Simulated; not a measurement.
```yaml
crystal:
  lattice:
    - [13.74789, 0.00000, 0.00000]
    - [-6.87394, 11.90602, 0.00000]
    - [0.00000, 0.00000, 27.49000]
  atoms:
    - { symbol: S, position: [0.19320, 0.64917, 0.32827] }
    - { symbol: S, position: [0.29913, 0.91286, 0.32809] }
    - { symbol: S, position: [0.14114, 0.01821, 0.32749] }
    - { symbol: S, position: [0.24592, 0.28169, 0.32787] }
    - { symbol: S, position: [0.35083, 0.54403, 0.32827] }
    - { symbol: S, position: [0.45597, 0.80680, 0.32827] }
    - { symbol: S, position: [0.40438, 0.17648, 0.32824] }
    - { symbol: S, position: [0.50916, 0.43876, 0.32841] }
    - { symbol: S, position: [0.61373, 0.70087, 0.32809] }
    - { symbol: S, position: [0.71831, 0.96423, 0.32787] }
    - { symbol: S, position: [0.56124, 0.07040, 0.32841] }
    - { symbol: S, position: [0.66667, 0.33333, 0.32865] }
    - { symbol: S, position: [0.77210, 0.59562, 0.32824] }
    - { symbol: S, position: [0.87707, 0.85886, 0.32749] }
    - { symbol: S, position: [0.82352, 0.22790, 0.32824] }
    - { symbol: S, position: [0.92960, 0.49084, 0.32841] }
    - { symbol: S, position: [0.03577, 0.75408, 0.32787] }
    - { symbol: S, position: [0.98179, 0.12293, 0.32749] }
    - { symbol: S, position: [0.08714, 0.38627, 0.32809] }
    - { symbol: Mo, position: [0.17632, 0.77256, 0.38506] }
    - { symbol: Mo, position: [0.28129, 0.03591, 0.38487] }
    - { symbol: Mo, position: [0.12251, 0.14074, 0.38437] }
    - { symbol: Mo, position: [0.22744, 0.40377, 0.38506] }
    - { symbol: Mo, position: [0.33333, 0.66667, 0.38535] }
    - { symbol: Mo, position: [0.43890, 0.92986, 0.38535] }
    - { symbol: Mo, position: [0.38580, 0.29875, 0.38524] }
    - { symbol: Mo, position: [0.49096, 0.56110, 0.38535] }
    - { symbol: Mo, position: [0.59623, 0.82368, 0.38506] }
    - { symbol: Mo, position: [0.70125, 0.08704, 0.38524] }
    - { symbol: Mo, position: [0.54393, 0.19318, 0.38566] }
    - { symbol: Mo, position: [0.64926, 0.45607, 0.38566] }
    - { symbol: Mo, position: [0.75461, 0.71871, 0.38487] }
    - { symbol: Mo, position: [0.85926, 0.98177, 0.38437] }
    - { symbol: Mo, position: [0.80682, 0.35074, 0.38566] }
    - { symbol: Mo, position: [0.91296, 0.61420, 0.38524] }
    - { symbol: Mo, position: [0.01823, 0.87749, 0.38437] }
    - { symbol: Mo, position: [0.96409, 0.24539, 0.38487] }
    - { symbol: Mo, position: [0.07014, 0.50904, 0.38535] }
    - { symbol: S, position: [0.19336, 0.64977, 0.44235] }
    - { symbol: S, position: [0.29896, 0.91347, 0.44205] }
    - { symbol: S, position: [0.14050, 0.01854, 0.44112] }
    - { symbol: S, position: [0.24430, 0.28083, 0.44170] }
    - { symbol: S, position: [0.35023, 0.54359, 0.44235] }
    - { symbol: S, position: [0.45641, 0.80664, 0.44235] }
    - { symbol: S, position: [0.40318, 0.17625, 0.44223] }
    - { symbol: S, position: [0.50850, 0.43870, 0.44250] }
    - { symbol: S, position: [0.61451, 0.70104, 0.44205] }
    - { symbol: S, position: [0.71917, 0.96347, 0.44170] }
    - { symbol: S, position: [0.56130, 0.06980, 0.44250] }
    - { symbol: S, position: [0.66667, 0.33333, 0.44283] }
    - { symbol: S, position: [0.77307, 0.59682, 0.44223] }
    - { symbol: S, position: [0.87804, 0.85950, 0.44112] }
    - { symbol: S, position: [0.82375, 0.22693, 0.44223] }
    - { symbol: S, position: [0.93020, 0.49150, 0.44250] }
    - { symbol: S, position: [0.03653, 0.75570, 0.44170] }
    - { symbol: S, position: [0.98146, 0.12196, 0.44112] }
    - { symbol: S, position: [0.08653, 0.38549, 0.44205] }
    - { symbol: S, position: [0.22693, 0.82375, 0.55777] }
    - { symbol: S, position: [0.17625, 0.40318, 0.55777] }
    - { symbol: S, position: [0.33333, 0.66667, 0.55717] }
    - { symbol: S, position: [0.49150, 0.93020, 0.55750] }
    - { symbol: S, position: [0.12196, 0.98146, 0.55888] }
    - { symbol: S, position: [0.28083, 0.24430, 0.55830] }
    - { symbol: S, position: [0.43870, 0.50850, 0.55750] }
    - { symbol: S, position: [0.59682, 0.77307, 0.55777] }
    - { symbol: S, position: [0.38549, 0.08653, 0.55795] }
    - { symbol: S, position: [0.54359, 0.35023, 0.55765] }
    - { symbol: S, position: [0.70104, 0.61451, 0.55795] }
    - { symbol: S, position: [0.85950, 0.87804, 0.55888] }
    - { symbol: S, position: [0.64977, 0.19336, 0.55765] }
    - { symbol: S, position: [0.80664, 0.45641, 0.55765] }
    - { symbol: S, position: [0.96347, 0.71917, 0.55830] }
    - { symbol: S, position: [0.75570, 0.03653, 0.55830] }
    - { symbol: S, position: [0.91347, 0.29896, 0.55795] }
    - { symbol: S, position: [0.06980, 0.56130, 0.55750] }
    - { symbol: S, position: [0.01854, 0.14050, 0.55888] }
    - { symbol: Mo, position: [0.24539, 0.96409, 0.61513] }
    - { symbol: Mo, position: [0.19318, 0.54393, 0.61434] }
    - { symbol: Mo, position: [0.35074, 0.80682, 0.61434] }
    - { symbol: Mo, position: [0.50904, 0.07014, 0.61465] }
    - { symbol: Mo, position: [0.14074, 0.12251, 0.61563] }
    - { symbol: Mo, position: [0.29875, 0.38580, 0.61476] }
    - { symbol: Mo, position: [0.45607, 0.64926, 0.61434] }
    - { symbol: Mo, position: [0.61420, 0.91296, 0.61476] }
    - { symbol: Mo, position: [0.40377, 0.22744, 0.61494] }
    - { symbol: Mo, position: [0.56110, 0.49096, 0.61465] }
    - { symbol: Mo, position: [0.71871, 0.75461, 0.61513] }
    - { symbol: Mo, position: [0.87749, 0.01823, 0.61563] }
    - { symbol: Mo, position: [0.66667, 0.33333, 0.61465] }
    - { symbol: Mo, position: [0.82368, 0.59623, 0.61494] }
    - { symbol: Mo, position: [0.98177, 0.85926, 0.61563] }
    - { symbol: Mo, position: [0.77256, 0.17632, 0.61494] }
    - { symbol: Mo, position: [0.92986, 0.43890, 0.61465] }
    - { symbol: Mo, position: [0.08704, 0.70125, 0.61476] }
    - { symbol: Mo, position: [0.03591, 0.28129, 0.61513] }
    - { symbol: S, position: [0.22790, 0.82352, 0.67176] }
    - { symbol: S, position: [0.17648, 0.40438, 0.67176] }
    - { symbol: S, position: [0.33333, 0.66667, 0.67135] }
    - { symbol: S, position: [0.49084, 0.92960, 0.67159] }
    - { symbol: S, position: [0.12293, 0.98179, 0.67251] }
    - { symbol: S, position: [0.28169, 0.24592, 0.67213] }
    - { symbol: S, position: [0.43876, 0.50916, 0.67159] }
    - { symbol: S, position: [0.59562, 0.77210, 0.67176] }
    - { symbol: S, position: [0.38627, 0.08714, 0.67191] }
    - { symbol: S, position: [0.54403, 0.35083, 0.67173] }
    - { symbol: S, position: [0.70087, 0.61373, 0.67191] }
    - { symbol: S, position: [0.85886, 0.87707, 0.67251] }
    - { symbol: S, position: [0.64917, 0.19320, 0.67173] }
    - { symbol: S, position: [0.80680, 0.45597, 0.67173] }
    - { symbol: S, position: [0.96423, 0.71831, 0.67213] }
    - { symbol: S, position: [0.75408, 0.03577, 0.67213] }
    - { symbol: S, position: [0.91286, 0.29913, 0.67191] }
    - { symbol: S, position: [0.07040, 0.56124, 0.67159] }
    - { symbol: S, position: [0.01821, 0.14114, 0.67251] }
```

Calculation: PBE+D3(BJ) (plane waves to 420 eV, PAW). No spin–orbit coupling; the runs are not spin-polarised; PBE gaps are too small against experiment. Its k-point mesh 3×3×1, Fermi–Dirac width 0.01 eV. A dipole correction is on.

Question: Name the layers and their stacking, and give its binding and gap.

Answer: 2 layers of MoS2, twisted by 13.2° (MoS2 trigonal-prismatic (1H)).
* **step of the vacuum level across the stack (top less bottom)**: 0.00 eV
* **interaction energy of the frozen layers**: -26.2 meV/Å²
* **interaction energy without the D3 term at this geometry**: +6.6 meV/Å²
* **PBE gap over the mesh and listed points off it**: 1.40 eV
* **valence and conduction edges under the vacuum level of the lower face**: 5.55 and 4.15 eV
